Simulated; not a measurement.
A calculation on TeO2 (Pbca, No. 61) returned equilibrium volume per atom 14.30 Å³/atom, bulk modulus 49.8 GPa, cohesive energy 4.92 eV/atom, band gap 2.01 eV.

For reference: equilibrium volume per atom 15.36 Å³/atom (measured, temperature not stated, not corrected to a static lattice, from a published cell, pressure not stated; literature value).

**Question.** Which level of theory produced these numbers?
A) PBE-D4
B) PBE
C) r²SCAN
D) LDA

**Answer.** D, LDA

The others give: PBE-D4 15.22 Å³/atom, 38.4 GPa, 4.12 eV/atom, 2.12 eV; r²SCAN 15.93 Å³/atom, 25.1 GPa, 3.71 eV/atom, 2.70 eV; PBE 16.76 Å³/atom, 16.1 GPa, 3.87 eV/atom, 2.31 eV.

Unless a cell is named, each level is at its own relaxed cell (LDA 14.31, PBE 16.75, PBE-D4 15.22, r²SCAN 15.93 Å³/atom).

Spin–orbit coupling is included only where a level's name says +SOC; with heavier elements it mostly lowers gaps and can invert bands. Density-functional gaps are differences of (generalised) Kohn–Sham levels.

The program's density-functional and Hartree–Fock values are scalar-relativistic unless marked +SOC, with PAW data made under PBE.
